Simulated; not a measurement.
Start of a relaxation of 4H silicon carbide (0 0 1) on wurtzite GaN (0 0 1) (film strained to the substrate, started from cuts of the bulks and a machine-learned relaxation; slabs Ga6N6 and Si8C8, which can lie off the formulas), prepared with a machine-learned potential:

```yaml
crystal:
  lattice:
    - [3.21848, 0.00000, -0.01823]
    - [1.60924, 2.78728, 0.01557]
    - [0.59494, -0.13695, 36.05331]
  atoms:
    - { symbol: Ga, position: [0.55015, 0.82147, 0.03033] }
    - { symbol: Ga, position: [0.26722, 0.39026, 0.10569] }
    - { symbol: N, position: [0.60012, 0.72767, 0.08875] }
    - { symbol: N, position: [0.27002, 0.37405, 0.16009] }
    - { symbol: Ga, position: [0.60268, 0.70465, 0.17794] }
    - { symbol: Ga, position: [0.27090, 0.35751, 0.25014] }
    - { symbol: N, position: [0.60452, 0.69335, 0.23216] }
    - { symbol: N, position: [0.27486, 0.34644, 0.30450] }
    - { symbol: Ga, position: [0.60752, 0.67791, 0.32225] }
    - { symbol: Ga, position: [0.28281, 0.32931, 0.39428] }
    - { symbol: N, position: [0.61556, 0.66546, 0.37671] }
    - { symbol: N, position: [0.32393, 0.32197, 0.44699] }
    - { symbol: Si, position: [0.51253, 0.95801, 0.55916] }
    - { symbol: Si, position: [0.50686, 0.95373, 0.69482] }
    - { symbol: Si, position: [0.84659, 0.28649, 0.62704] }
    - { symbol: Si, position: [0.13297, 0.70279, 0.49124] }
    - { symbol: C, position: [0.51445, 0.95385, 0.61106] }
    - { symbol: C, position: [0.47000, 0.03062, 0.47559] }
    - { symbol: C, position: [0.84181, 0.28750, 0.67916] }
    - { symbol: C, position: [0.17926, 0.62535, 0.54248] }
    - { symbol: Si, position: [0.48888, 0.94963, 0.83047] }
    - { symbol: Si, position: [0.48583, 0.91800, 0.96574] }
    - { symbol: Si, position: [0.81678, 0.27410, 0.89796] }
    - { symbol: Si, position: [0.16495, 0.61956, 0.76272] }
    - { symbol: C, position: [0.48461, 0.94235, 0.88285] }
    - { symbol: C, position: [0.49998, 0.95362, 0.74702] }
    - { symbol: C, position: [0.81939, 0.25413, 0.95097] }
    - { symbol: C, position: [0.15714, 0.61736, 0.81495] }
```

Level of theory: PBE (plane waves to 420 eV, PAW). Scalar-relativistic, without spin–orbit coupling; the runs are not spin-polarised. Its k-point mesh 8×8×1, Fermi–Dirac width 0.05 eV.

Held fixed: cell quantities a, b, gamma; free forces relaxed under 0.04 eV/Å.

**Question.** What does it relax into, and how much energy is released?

**Answer.** The energy falls by 0.665 eV, and the end has space group P1.

```yaml
crystal:
  lattice:
    - [3.21845, 0.00005, -0.02166]
    - [1.60945, 2.78678, 0.04893]
    - [0.55977, 0.31177, 36.61662]
  atoms:
    - { symbol: Ga, position: [0.54809, 0.80898, 0.03509] }
    - { symbol: Ga, position: [0.22211, 0.44734, 0.10630] }
    - { symbol: N, position: [0.55352, 0.78776, 0.08862] }
    - { symbol: N, position: [0.22844, 0.42535, 0.15999] }
    - { symbol: Ga, position: [0.56368, 0.75146, 0.17813] }
    - { symbol: Ga, position: [0.23811, 0.38912, 0.24982] }
    - { symbol: N, position: [0.56958, 0.72968, 0.23171] }
    - { symbol: N, position: [0.24365, 0.36740, 0.30341] }
    - { symbol: Ga, position: [0.57883, 0.69349, 0.32152] }
    - { symbol: Ga, position: [0.25111, 0.32636, 0.39316] }
    - { symbol: N, position: [0.58441, 0.66912, 0.37515] }
    - { symbol: N, position: [0.32558, 0.34274, 0.44540] }
    - { symbol: Si, position: [0.49577, 0.01180, 0.55718] }
    - { symbol: Si, position: [0.51151, 0.94887, 0.69451] }
    - { symbol: Si, position: [0.83853, 0.30918, 0.62595] }
    - { symbol: Si, position: [0.19155, 0.68386, 0.48820] }
    - { symbol: C, position: [0.50367, 0.98197, 0.60954] }
    - { symbol: C, position: [0.51733, 0.02358, 0.47482] }
    - { symbol: C, position: [0.84323, 0.28859, 0.67841] }
    - { symbol: C, position: [0.16070, 0.68250, 0.54131] }
    - { symbol: Si, position: [0.52522, 0.89401, 0.83180] }
    - { symbol: Si, position: [0.53938, 0.83888, 0.96926] }
    - { symbol: Si, position: [0.86533, 0.20004, 0.90060] }
    - { symbol: Si, position: [0.18487, 0.58813, 0.76324] }
    - { symbol: C, position: [0.53023, 0.87334, 0.88413] }
    - { symbol: C, position: [0.51653, 0.92801, 0.74681] }
    - { symbol: C, position: [0.87110, 0.17854, 0.95329] }
    - { symbol: C, position: [0.19024, 0.56706, 0.81569] }
```
